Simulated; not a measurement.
Base system: ZnF₂ in the rutile structure (space group P4_2/mnm, No. 136; a = 4.8011 Å, c = 3.1749 Å). Axes: x, y, z lie along a, b, c of the conventional cell.

Calculations: PBE (plane waves to 420 eV, PAW, no SOC).

One thing is altered: every lattice vector is shortened by 1.20 %; the atoms relax in the strained cell.

### Question
Predict the stress tensor and what it implies for the stiffness.

### Answer
Stress of the strained cell less that of the base (GPa, compression positive):
```
   3.63    0.00    0.00
   0.00    3.63    0.00
   0.00    0.00    4.45
```

Then B = −ΔP/(ΔV/V₀) with ΔV/V₀ = -0.0356 gives secant stiffness values (nonlinear terms included at this strain): B (at held cell shape, above the free-shape value) ≈ 110 GPa.

As a check, the harmonic strain energy −½ V₀ Δσ:ε is 5.4 meV/atom; the computed energy rise is 5.1 meV/atom.

Whether these cells are dynamically stable was not tested.

The program is a code for electronic structure.
